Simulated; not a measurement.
The reference is MoS2 in the 3R-MoS2 type structure (space group R3m, No. 160; a = 3.153 Å, c = 17.991 Å (hexagonal axes); layered, stacked along the Cartesian z axis).

Level of theory: PBE-D3(BJ) (PAW, without spin-orbit coupling).

Before the change:

| Quantity | Result |
|---|---|
| Smallest direct gap | 1.77 eV |
| Volume per atom | 17.21 Å³ |

One thing is altered: full substitution Mo → W; the structure is relaxed again.

Tabulated Pauling electronegativity and covalent radius: Mo 2.16, 1.54 Å; W 2.36, 1.62 Å.

Question: Estimate the effect on the smallest direct gap.

Answer: The smallest direct gap rises by 0.149 eV to 1.91 eV.

Question: Predict the new volume per atom.

Answer: The volume per atom grows by 0.174 Å³, from 17.21 Å³ to 17.39 Å³.

Spin-orbit coupling, missing from the scalar runs, can matter with W. No phonon test of stability was made.
